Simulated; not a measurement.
The slab is wurtzite AlN(10-10), 3x2 cell, 3 double layers, lowest double layer fixed; cell 9.3 x 10.0 Å; two cation sites carry NH2 and two anion sites H; 24 atoms held. The numbers are results of PBE-D3(BJ) (plane waves to 420 eV, PAW), not measurements. Sampling: 1x1x1 k points. The slab states were run without spin polarisation. A thicker slab, a larger cell or a denser mesh can move such energies by a tenth of an eV or more. Energies are static: no zero-point or thermal part. Each state was relaxed from one prepared geometry.

End state of this step: NH3 attacks the fragment of TMA (once exchanged) and alkane forms. Atoms near the product:

| atom | x (Å) | y (Å) | z (Å) |
|---|---|---|---|
| Al(1) | 0.019 | 10.103 | 6.993 |
| N(24) | -6.224 | 11.817 | 7.200 |
| Al(25) | -6.209 | 10.077 | 6.935 |
| N(39) | -4.627 | 9.323 | 6.356 |
| N(48) | -3.118 | 11.850 | 7.181 |
| Al(49) | -3.085 | 10.101 | 6.990 |
| N(60) | -3.084 | 6.822 | 7.237 |
| Al(62) | -1.450 | 7.367 | 6.469 |
| N(63) | -1.526 | 9.282 | 6.414 |
| H(76) | -3.409 | 13.570 | 9.426 |
| H(77) | -4.323 | 4.970 | 9.507 |
| H(78) | -6.145 | 7.130 | 8.106 |
| H(79) | -3.127 | 7.087 | 8.228 |
| Al(a0) | 0.894 | 6.276 | 9.078 |
| C(a1) | -3.155 | 9.390 | 9.827 |
| H(a2) | -3.908 | 10.041 | 9.358 |
| H(a3) | -3.636 | 8.501 | 10.250 |
| H(a4) | -2.659 | 9.976 | 10.607 |
| C(a9) | -0.295 | 4.506 | 9.301 |
| H(a10) | -0.153 | 3.439 | 9.037 |
| H(a11) | 0.249 | 4.556 | 10.263 |
| H(a12) | -1.359 | 4.661 | 9.530 |
| N(b0) | 0.726 | 7.719 | 10.160 |
| H(b1) | -2.380 | 9.066 | 9.112 |
| H(b2) | -0.163 | 8.192 | 10.298 |
| H(b3) | 1.265 | 7.797 | 11.019 |

What energy does it take to move CH4 into the gas, one a cell, with the surface relaxed behind it, and what are its closest contacts before it leaves?

0.32 eV. Its closest contacts to the rest of the cell: H(b1)...H(79) 2.29 Å, H(b1)...Al(49) 2.46 Å, H(a2)...Al(49) 2.51 Å.

Here TMA is trimethylaluminium monomer, Al(CH3)3.
